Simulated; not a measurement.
## Competing hops of Ti vacancy in TiOs (Pm-3m), neutral cell

Consider Ti vacancy in TiOs (Pm-3m), neutral cell. Level of theory: PBE, PAW (plane waves to 420 eV).

36-site cell at the relaxed PBE lattice, a 2×2×3 k-point mesh shifted by half a step, smearing 0.10 eV, spin-restricted, no finite-size correction. No zero-point or tunnelling terms. Spin-orbit coupling is left out. Forms of the defect that were not tried may lie lower. The order of the sites in energy changes with the mesh.

Barriers: single points on a 3×3×5 k-point mesh shifted by half a step at the bands' geometries (they differ from the bands' own by up to 0.50 eV, and are uncertain by about as much).

| Route | Start site over the lowest site run (eV) | Hop (Å) | Forward barrier (eV) | Backward barrier (eV) | Neighbours at the start | Neighbours at the saddle | Saddle order | Forward, on the band's own sampling (eV) |
|---|---|---|---|---|---|---|---|---|
| one Os neighbour of the other sublattice jumps into the vacancy and becomes an antisite | 0.00 | 2.58 | 1.93 | 1.79 | 3 Os at 3.09, 3 Os at 3.10; 3 Ti at 2.65, 3 Ti at 2.67, Ti at 2.68 Å | 2 Os at 2.60, Os at 2.68; Ti at 2.63, 2 Ti at 2.67, 2 Ti at 3.08, Ti at 3.17 Å | not checked, on a symmetry element | 1.43 |
| one Ti atom jumps into the vacancy from a nearby Ti site | 0.00 | 2.98 | 3.45 | 3.45 | 4 Os at 2.65, 4 Os at 2.70; 2 Ti at 3.09, 2 Ti at 3.09, Ti at 3.21 Å | 4 Os at 2.39 Å | not checked, on a symmetry element | 3.30 |

Paths come from climbing-image nudged elastic band runs. Of the routes that converged and passed our checks, the lowest saddle point lies 1.93 eV above the lowest of the sites run (one Os neighbour of the other sublattice jumps into the vacancy and becomes an antisite); other sites, such as split forms, and other routes may lie lower. A band can be held on a symmetry element, so unchecked saddle points there may be too high.
